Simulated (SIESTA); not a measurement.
```yaml
crystal:
  lattice:
    - [2.90254, 0.00000, 0.00000]
    - [0.00000, 2.90254, 0.00000]
    - [0.00000, 0.00000, 9.05925]
  atoms:
    - { symbol: Ti, position: [0.00000, 0.50000, 0.39679] }
    - { symbol: Ti, position: [0.50000, 0.00000, 0.60873] }
    - { symbol: Cd, position: [0.00000, 0.50000, 0.86667] }
    - { symbol: Cd, position: [0.50000, 0.00000, 0.13333] }
```

Method: GGA PBEsol, numerical atomic orbitals DZP, PseudoDojo PBEsol standard norm-conserving potentials (rewritten from UPF to PSML) run with SIESTA 5.4.2. The SCF cycle is tested on the free energy alone, with a tolerance of 1.0E-12 eV and at most 150 iterations; the tests on the density matrix and the Hamiltonian are off.

The set-up and first iterations of a SIESTA log for TiCd (P4mm, 4 atoms in the cell):

```
reinit: Reading from file input.fdf

reinit: System Name: TiCd
reinit: System Label: siesta

coor:   Atomic-coordinates input format  =     Cartesian coordinates
coor:                                          (in Angstroms)

siesta: Atomic coordinates (Bohr) and species
siesta:      0.00000   2.74250   6.79283  1        1
siesta:      2.74250   0.00000  10.42116  1        2
siesta:      0.00000   2.74250  14.83696  2        3
siesta:      2.74250   0.00000   2.28254  2        4

siesta: System type = bulk

initatomlists: Number of atoms, orbitals, and projectors:      4    76    72

siesta: ******************** Simulation parameters ****************************
redata: Spin configuration                          = none
redata: Time-Reversal Symmetry                      = T
redata: Number of Atomic Species                    =        2
redata: Mesh Cutoff                                 =   350.0000 Ry
   [... lines left out ...]
diag: Use parallel 2D distribution                  =   F
diag: Parallel block-size                           = 64
diag: Parallel distribution                         =     1 x     1
diag: Used triangular part                          = Lower
diag: Absolute tolerance                            =  0.100E-15
diag: Orthogonalization factor                      =  0.100E-05
diag: Memory factor                                 =  1.0000

superc: Internal auxiliary supercell:     7 x     7 x     3  =     147
superc: Number of atoms, orbitals, and projectors:    588  11172  10584

                        Single-point calculation

superc: Internal auxiliary supercell:     7 x     7 x     3  =     147
superc: Number of atoms, orbitals, and projectors:    588  11172  10584

outcell: Unit cell vectors (Ang):
        2.902540    0.000000    0.000000
        0.000000    2.902540    0.000000
        0.000000    0.000000    9.059251

outcell: Cell vector modules (Ang)   :    2.902540    2.902540    9.059251
outcell: Cell angles (23,13,12) (deg):     90.0000     90.0000     90.0000
outcell: Cell volume (Ang**3)        :     76.3218
new_DM -- step:     1
Initializing Density Matrix...

Attempting to read DM from file... Failed...
DM filled with atomic data:

InitMesh: MESH = 36 x 36 x 108 = 139968
InitMesh: Mesh cutoff (required, used) =   350.000   392.794 Ry

stepf: Fermi-Dirac step function
        iscf     Eharris(eV)        E_KS(eV)     FreeEng(eV)     dDmax    Ef(eV) dHmax(eV)
   scf:    1   -12647.330511   -12727.462122   -12727.616935  0.758647 -3.401187 27.418458
   scf:    2   -12635.060610   -12728.870352   -12728.948916  1.551401 -1.868826 25.562676
   scf:    3   -12761.324088   -12757.490651   -12757.565493  1.293742 -3.279828  3.961252
   scf:    4   -12757.491382   -12758.110573   -12758.210935  0.192686 -3.778857  2.898228
   scf:    5   -12758.440917   -12758.635292   -12758.724549  0.129172 -3.672421  0.823604
```

Problem. How does the run end?

Solution. The run ended unconverged after 150 iterations. The cause is the tolerance of 1.0E-12 eV, which is finer than double precision can resolve in a total energy of this size. The density matrix, Hamiltonian and energies had settled to all printed digits, but the test was never met and the program stopped with an error. The log goes on:

```
   [... 141 lines left out ...]
   scf:  147   -12758.656955   -12758.656955   -12758.749815  0.000000 -3.733244  0.000000
   scf:  148   -12758.656955   -12758.656955   -12758.749815  0.000000 -3.733244  0.000000
   scf:  149   -12758.656955   -12758.656955   -12758.749815  0.000000 -3.733244  0.000000
   scf:  150   -12758.656955   -12758.656955   -12758.749815  0.000000 -3.733244  0.000000
SCF_NOT_CONV: SCF did not converge in maximum number of steps (required).
SCF_NOT_CONV: SCF did not converge in maximum number of steps (required).
Geom step, scf iteration, dDmax, dHmax:    0   150      0.000000     0.000000
Geom step, scf iteration, dDmax, dHmax:    0   150      0.000000     0.000000

ABNORMAL_TERMINATION
ABNORMAL_TERMINATION
Stopping Program from Node:    0
Stopping Program from Node:    0
```

The starting cell comes from a database of computed structures (which also holds hypothetical and non-ambient phases and stackings), without a prior relaxation at this level. Its lattice was rescaled by up to half a per cent. One atom was moved a little off its site on purpose. Values carry the incompleteness of an atom-centred basis.

The run was DFT, GGA PBEsol, numerical atomic orbitals DZP, PseudoDojo PBEsol standard norm-conserving potentials (rewritten from UPF to PSML). Main settings of its input:

| key | value |
|---|---|
| XC.functional | GGA |
| XC.authors | PBEsol |
| potentials | PseudoDojo PBEsol standard |
| PAO.BasisSize | DZP |
| PAO.EnergyShift | 0.01 Ry |
| MeshCutoff | 350 Ry |
| kgrid.MonkhorstPack | 5 5 2 |
| OccupationFunction | FD |
| ElectronicTemperature | 0.1 eV |
| MaxSCFIterations | 150 |
| SCF.DM.Converge | false |
| SCF.H.Converge | false |
| SCF.FreeE.Converge | true |
| SCF.FreeE.Tolerance | 1.0E-12 eV |
| SCF.Mixer.Method | Pulay |
| SCF.Mixer.Weight | 0.2 |
